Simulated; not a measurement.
A 120-atom cell of Ga on the Nb site in ferroelectric LiNbO3, charge 0, off equilibrium (a step of a relaxation). All values below come from PBE, PAW (plane waves to 420 eV). 2×2×2 Γ-centred k-points, spin-polarised from a moment of 2 μB. The relaxation began from the geometry relaxed at the charge before, with small random moves.

```
120
Lattice="-5.191 8.990 0.000 10.381 0.000 0.000 0.000 0.000 -14.015" Properties=species:S:1:pos:R:3 pbc="T T T"
Li    -0.026    -0.004    -3.027
Li     0.015    -0.011   -10.030
Li     2.589     1.484    -5.407
Li     2.604     1.506   -12.411
Li     0.004     3.017    -0.748
Li     0.001     2.902    -7.705
Ga     0.051    -0.011    -7.136
Nb    -0.007    -0.004   -13.999
Nb     2.590     1.498    -2.328
Nb     2.608     1.500    -9.343
Nb     0.014     2.905    -4.688
Nb     0.007     2.991   -11.675
O      1.966     0.040    -3.769
O      3.254     0.035   -10.782
O      1.609     0.189    -8.434
O      3.594     0.163    -1.450
O      0.940     1.283    -1.442
O      4.272     1.293    -8.466
O     -0.653     1.529   -13.119
O      0.602     1.575    -6.106
O      1.016     1.673   -10.784
O      4.188     1.673    -3.779
O      1.672     2.770    -3.778
O      3.530     2.780   -10.791
O      1.978     3.042    -8.456
O      3.236     3.039    -1.447
O     -1.622     3.171    -6.087
O      1.566     3.171   -13.137
O     -0.951     4.284   -13.120
O      0.943     4.278    -6.122
Li     5.159    -0.048    -3.095
Li     5.229     0.013   -10.078
Li     7.787     1.518    -5.456
Li     7.769     1.497   -12.392
Li     5.166     2.997    -0.700
Li     5.201     3.018    -7.744
Nb     5.213     0.044    -7.025
Nb     5.183    -0.011   -14.017
Nb     7.764     1.492    -2.316
Nb     7.827     1.508    -9.332
Nb     5.184     3.008    -4.657
Nb     5.192     3.003   -11.674
O      7.145     0.034    -3.759
O      8.435     0.040   -10.806
O      6.779     0.174    -8.497
O      8.781     0.172    -1.431
O      6.118     1.294    -1.431
O      9.453     1.278    -8.446
O      4.543     1.526   -13.132
O      5.856     1.569    -6.135
O      6.198     1.683   -10.812
O      9.380     1.650    -3.745
O      6.849     2.781    -3.790
O      8.730     2.775   -10.788
O      7.147     3.035    -8.470
O      8.421     3.035    -1.446
O      3.608     3.160    -6.115
O      6.768     3.170   -13.130
O      4.228     4.277   -13.136
O      6.126     4.301    -6.122
Li    -2.568     4.478    -3.096
Li    -2.604     4.489   -10.063
Li    -0.056     5.955    -5.347
Li     0.000     5.992   -12.398
Li    -2.599     7.489    -0.723
Li    -2.648     7.480    -7.708
Nb    -2.597     4.491    -6.997
Nb    -2.597     4.496   -14.009
Nb    -0.049     5.997    -2.386
Nb    -0.003     5.987    -9.328
Nb    -2.683     7.491    -4.703
Nb    -2.589     7.493   -11.669
O     -0.619     4.521    -3.810
O      0.641     4.527   -10.795
O     -1.002     4.650    -8.447
O      1.013     4.689    -1.467
O     -1.679     5.765    -1.458
O      1.664     5.772    -8.456
O     -3.237     6.032   -13.120
O     -1.949     6.035    -6.133
O     -1.580     6.167   -10.781
O      1.596     6.171    -3.809
O     -0.941     7.238    -3.820
O      0.946     7.270   -10.785
O     -0.625     7.514    -8.435
O      0.613     7.532    -1.474
O     -4.113     7.682    -6.103
O     -1.016     7.653   -13.127
O     -3.542     8.779   -13.117
O     -1.573     8.790    -6.097
Li     2.554     4.499    -3.058
Li     2.605     4.494   -10.061
Li     5.163     6.050    -5.507
Li     5.185     5.975   -12.382
Li     2.565     7.482    -0.740
Li     2.594     7.454    -7.785
Nb     2.589     4.486    -6.997
Nb     2.575     4.503   -14.028
Nb     5.188     5.990    -2.329
Nb     5.190     6.013    -9.319
Nb     2.609     7.499    -4.657
Nb     2.598     7.492   -11.674
O      4.538     4.534    -3.772
O      5.828     4.540   -10.797
O      4.197     4.676    -8.464
O      6.177     4.669    -1.434
O      3.526     5.790    -1.451
O      6.858     5.787    -8.456
O      1.950     6.035   -13.123
O      3.257     6.026    -6.128
O      3.610     6.177   -10.773
O      6.776     6.154    -3.771
O      4.267     7.302    -3.785
O      6.143     7.289   -10.790
O      4.574     7.540    -8.420
O      5.830     7.534    -1.446
O      1.130     7.727    -6.170
O      4.182     7.656   -13.120
O      1.645     8.761   -13.135
O      3.575     8.836    -6.075
```

Which atoms (counted from 1) feel the largest forces, and how much energy is released by the end of this relaxation?


```tsv
atom	Fx	Fy	Fz	size (eV/Å)
Nb71	0.46	0.01	0.20	0.50
Nb11	0.08	0.42	0.21	0.48
Ga7	-0.05	0.13	-0.36	0.38
```
Relaxation lowers the energy by 0.18 eV.
